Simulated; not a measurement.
Slabs of growing thickness of the unreconstructed (110) surface of zinc-blende GaAs (top plane As + Ga, bottom plane As + Ga), cut through 2 bonds a cell: one cell (area 23.343 Å²), one k-mesh (6x5x1), Fermi-Dirac smearing 0.025 eV, no spin, all atoms relaxed, both faces alike. ε = E − N × (-4319.85 eV), an offset taken to keep the numbers short.

These are PBE (plane waves to 420 eV, PAW) values and carry that method's errors.

| atoms N | ε (eV) |
|---|---|
| 8 | 0.992 |
| 10 | 0.880 |
| 12 | 0.708 |
| 14 | 0.561 |
| 16 | 0.400 |
| 18 | 0.245 |
| 22 | ? |

Task: Fit ε = 2Aγ + N δ to the rows given, find the surface energy γ and predict ε for the thickest slab.

Result: Least squares gives δ = -0.0760 eV an atom and an intercept of 1.619 eV, so γ = 1.619/(2 × 23.343) eV/Å² × 16.02 = 0.56 J/m². For N = 22: 1.619 + 22 × (-0.0760) = -0.053 eV; the run gave -0.069 eV, 0.016 eV from the prediction. Against a separate bulk run in a cell laid along the same planes the thickest slab gives γ = 0.56 J/m².
